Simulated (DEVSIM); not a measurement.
System: abrupt In0.49Ga0.51P n-p junction, at 300 K.

Layer 1 from the left is In0.49Ga0.51P, thickness (μm) 0.790, Nd (cm⁻³) 5.7e15, τn (s) 1.7e-9, τp (s) 1.7e-9. Layer 2 from the left is In0.49Ga0.51P, thickness (μm) 0.310, Na (cm⁻³) 7.3e14, τn (s) 1.7e-9, τp (s) 1.7e-9.

Left contact: ohmic. Right contact: ohmic. Voltage is applied to the left contact. Recombination: SRH at mid-gap. Mobility is constant in doping.

Constants are typed, rounded textbook-type inputs, not results; the design itself was drawn at random and stands for no fabricated device. Values at 300 K.

In0.49Ga0.51P: gap (eV) 1.89, affinity (eV) 4, permittivity 11.8, Nc (cm⁻³) 9e17, Nv (cm⁻³) 1.3e19, μn (cm²/Vs) 1500, μp (cm²/Vs) 80.

Simulated with DEVSIM: 1D drift-diffusion, Boltzmann statistics, complete ionisation; no tunnelling, impact ionisation, image-force lowering or self-heating.

What does the simulation give for the dark forward voltage at 100 A/cm², the potential step across the device at zero bias, the largest field in the device at zero bias?

dark forward voltage at 100 A/cm² 1.438 V; potential step across the device at zero bias 1.506 V; largest field in the device at zero bias 31000 V/cm.
